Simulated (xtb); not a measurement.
xtb 6.7.1, GFN2-xTB: CC(C)(C)c1ccc2cc(-c3sc(-c4cc5cc6sc([Si](C)(C)C)cc6cc5s4)c4c3OCCO4)ccc2c1, 71 atoms. The geometry is a generated start, not checked to be a minimum at this level.

| Item | Value |
|---|---|
| method | GFN2-xTB |
| --acc | 1 (default) |
| --etemp (K) | 300 (default) |
| detailed input (--input) | none: ANC optimiser, Lindh (1995) Hessian, microcycle=20, maxdispl=1.0, hlow=0.01 (default) |
| basis functions | 212 |
| valence electrons | 198 |

The structure is relaxed from this start with --opt LEVEL for the levels crude, sloppy, loose, lax, normal, tight, vtight, extreme, once each. Up to the end of the extreme run atoms move by at most 1.9 Å along an axis.

Which level is enough to come within 1 meV of the tightest end point?

tight: 130 cycles against 152, ending 0.56 meV above.

```tsv
level	cycles	energy above the extreme run (meV)	gradient norm (eV/Å)
crude	6	130	0.43
sloppy	19	38	0.28
loose	22	32	0.080
lax	38	19	0.064
normal	72	8.4	0.015
tight	130	0.56	0.0074
vtight	152	under 0.01	0.0029
extreme	152	—	0.0029
```
